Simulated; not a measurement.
# A computed series for ZnO: carrier doping

Take ZnO in the wurtzite structure (space group P6_3mc, No. 186; a = 3.280 Å, c = 5.293 Å) as the base.

Carriers are added at fixed cell with a uniform background; the Fermi–Dirac width is that of 300 K. All runs are without spin polarisation, so magnetism from holes in the O 2p bands, which is possible at high hole densities, was not tested.

Levels (PAW): PBE (420 eV, no SOC); r2SCAN (500 eV, no SOC).

The base cell above is that of PBE; each level relaxes its own structures.

Notes on the quantities. Fermi level from band edge: Fermi level relative to the doped band's edge (positive inside the band; to 0.05 eV).

```json
[
 {"case": "electrons 1.0×10^21 cm⁻³", "Fermi level from band edge, PBE": "+1.15 eV", "Fermi level from band edge, r2SCAN": "+1.10 eV"},
 {"case": "electrons 5.0×10^21 cm⁻³", "Fermi level from band edge, PBE": "+2.40 eV", "Fermi level from band edge, r2SCAN": "+2.35 eV"},
 {"case": "electrons 7.0×10^21 cm⁻³", "Fermi level from band edge, PBE": "+2.70 eV", "Fermi level from band edge, r2SCAN": "+2.75 eV"},
 {"case": "electrons 1.0×10^22 cm⁻³", "Fermi level from band edge, PBE": "+3.15 eV", "Fermi level from band edge, r2SCAN": "+3.20 eV"},
 {"case": "holes 1.0×10^21 cm⁻³", "Fermi level from band edge, PBE": "+0.10 eV", "Fermi level from band edge, r2SCAN": "+0.10 eV"},
 {"case": "holes 5.0×10^21 cm⁻³", "Fermi level from band edge, PBE": "+0.25 eV", "Fermi level from band edge, r2SCAN": "+0.30 eV"},
 {"case": "holes 7.0×10^21 cm⁻³", "Fermi level from band edge, PBE": "+0.30 eV", "Fermi level from band edge, r2SCAN": "+0.35 eV"},
 {"case": "holes 1.0×10^22 cm⁻³", "Fermi level from band edge, PBE": "+0.40 eV", "Fermi level from band edge, r2SCAN": "+0.40 eV"}
]
```

The two levels differ by at most about 0.05 eV. They put the cases in the same order.

Carriers are added with a uniform compensating background; total energy and stress of such cells depend on the potential's zero and are not compared; many-body gap narrowing is missing at this level. No phonon test of stability was made.
